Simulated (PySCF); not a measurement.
PySCF 2.14.0, HF/def2-svp: W(NH)2(OMe)(NH2) (C[O][W](=[NH])(=[NH])[NH2]), 13 atoms. The geometry is a generated start, not checked to be a minimum at this level.

```yaml
task: energy and gradient
basis: def2-svp
two_electron_scheme: exact four-centre integrals
mf.init_guess: minao (default)
mf.DIIS: CDIIS (default)
mf.diis_space: 8 (default)
effective_core_potentials: those of the basis set, past Kr
basis functions (reference run): 137
```

```xyz
13

W     -0.5859     0.4264    -0.0903
N     -2.0363    -0.6112    -0.2536
H     -2.8918    -1.0747    -0.5680
N     -0.5491     1.7155    -1.3312
H     -0.6952     2.3296    -2.1352
O      0.9835    -0.5831    -0.0585
C      1.9487    -1.5469    -0.3316
H      2.2020    -1.5422    -1.4047
H      2.8647    -1.3430     0.2437
H      1.5789    -2.5501    -0.0603
N     -0.8031     1.3745     1.6825
H     -1.3920     1.0345     2.4525
H     -0.6244     2.3708     1.8547
```
Charge 0, spin multiplicity 1.

The reference run uses exact four-centre integrals. Each setting ran once; only counts and results are compared.

Settings tried, all else as in the reference:
- mol.max_memory = 200 MB, mf.direct_scf_tol = 1e-08, mf.conv_tol = 1e-06 Hartree
- mol.max_memory = 200 MB, mf.direct_scf_tol = 1e-07, mf.conv_tol = 1e-06 Hartree
- mol.max_memory = 200 MB, mf.direct_scf_tol = 1e-10

Task: Which settings reproduce the reference to 1.0 meV/atom in energy, 10 meV/Å in forces (largest component)?

Result: Within it: mol.max_memory = 200 MB, mf.direct_scf_tol = 1e-10; mol.max_memory = 200 MB, mf.direct_scf_tol = 1e-08, mf.conv_tol = 1e-06 Hartree; mol.max_memory = 200 MB, mf.direct_scf_tol = 1e-07, mf.conv_tol = 1e-06 Hartree. No setting lies outside.

```csv
setting,energy against the reference,difference in forces (largest component)
"mol.max_memory = 200 MB, mf.direct_scf_tol = 1e-10",under 0.001 meV/atom,0.067 meV/Å
"mol.max_memory = 200 MB, mf.direct_scf_tol = 1e-08, mf.conv_tol = 1e-06 Hartree",+0.0012 meV/atom,2.9 meV/Å
"mol.max_memory = 200 MB, mf.direct_scf_tol = 1e-07, mf.conv_tol = 1e-06 Hartree",+0.0090 meV/atom,4.8 meV/Å
```

Total energies are compared; such shifts often cancel in part in energy differences. The small max_memory forces a direct SCF, where direct_scf_tol acts; the reference holds its integrals in memory. No test of the SCF solution's stability was run. Also tried and not ranked: mol.max_memory = 200 MB, mf.direct_scf_tol = 1e-08 (ended without SCF convergence in 50 cycles); mol.max_memory = 200 MB, mf.direct_scf_tol = 1e-09 (ended without SCF convergence in 50 cycles); mol.max_memory = 200 MB, mf.direct_scf_tol = 1e-11 (same energy as a listed run); mol.max_memory = 200 MB, mf.direct_scf_tol = 1e-12 (same energy as a listed run); mol.max_memory = 200 MB (same energy as a listed run); mol.max_memory = 200 MB, mf.direct_scf_tol = 1e-06, mf.conv_tol = 1e-06 Hartree (ended without SCF convergence in 50 cycles). The tolerance is a choice made for this comparison.
